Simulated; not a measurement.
Short convergence ladders for SnSe (P4/nmm, 4 atoms in the cell)

```
SnSe
1.0
    4.29819     0.00000     0.00000
    0.00000     4.29819     0.00000
    0.00000     0.00000    11.02366
Sn Se
2 2
Direct
  0.50000   0.00000   0.37223
  0.00000   0.50000   0.62777
  0.50000   0.00000   0.61604
  0.00000   0.50000   0.38396
```

Base method: LDA (PW92), default PAW files made with PBE (plane waves).

Base settings: basis.ecutwfc = 420 eV; kpoints.mp_grid.grid = 6 6 3; hamiltonian.xc = lda; hamiltonian.pseudopotentials = {kind: paw} (the program's default PAW files); scf.occupations.method = fermi_dirac; scf.occupations.width = 0.05 eV.

**Zone-centre phonons against the cutoff**

In this ladder: scf.occupations.method = fixed; scf.occupations.width = default; phonons.method = dfpt; phonons.dielectric = true; phonons.rigid_motions = translations.

The mesh stays at the base's, so the ladder's end is converged at best in this setting alone.

Frequencies are those of the unrelaxed cell, without the LO-TO term of polar crystals.

Only quantities that move along the ladder and can be compared are tabulated.

ε∞ and Born charges come from denser meshes that the program picks itself. The cell holds one thin double layer of SnSe with a wide empty gap to the next, unlike the ambient Pnma crystal, so the mean ε∞ depends on the cell's height and isn't that of bulk SnSe.

```tsv
basis.ecutwfc	highest zone-centre frequency (cm⁻¹)	lowest optical frequency (cm⁻¹)	largest Born charge (mean of the diagonal) (e)	mean ε∞
210 eV	207.4	-18.8	3.552	11.135
295 eV	192.5	25.7	3.802	11.555
420 eV	192.2	22.1	3.837	11.546
505 eV	192.1	22.2	3.838	11.544
```

Coarsest basis.ecutwfc that holds the largest Born charge (mean of the diagonal) within 0.005 e of the last step, with all finer ones: 420 eV; the step before is off by 0.036 e.

Coarsest basis.ecutwfc that holds the highest zone-centre frequency within 5 cm⁻¹ of the last step, with all finer ones: 295 eV; the step before is off by 15 cm⁻¹.

Coarsest basis.ecutwfc that holds the lowest optical frequency within 10 cm⁻¹ of the last step, with all finer ones: 295 eV; the step before is off by 41 cm⁻¹.

**The force threshold of a relaxation**

On SnSe (P4mm, 4 atoms in the cell): one atom moved by 0.15 angstrom.

In this ladder: relax = atoms.

The mesh stays at the base's, so the ladder's end is converged at best in this setting alone.

Only quantities that move along the ladder and can be compared are tabulated.

| relax.f_tol | largest force left (eV/Å) | relaxation steps |
|---|---|---|
| 0.2 eV/Å | 0.0107 | 3 |
| 0.05 eV/Å | 0.0106 | 4 |
| 0.02 eV/Å | 0.0106 | 4 |
| 0.001 eV/Å | 0.0007 | 6 |

The force left only has to fall below the threshold, so it has no converged value of its own: a relaxation step can land well below a loose threshold, as at 0.2 eV/Å here.

On the base run: the starting cell comes from a database of computed structures (which also holds hypothetical and non-ambient phases and stackings), without a prior relaxation at this level. Its lattice was rescaled by up to half a per cent.

Keys are those of the program.
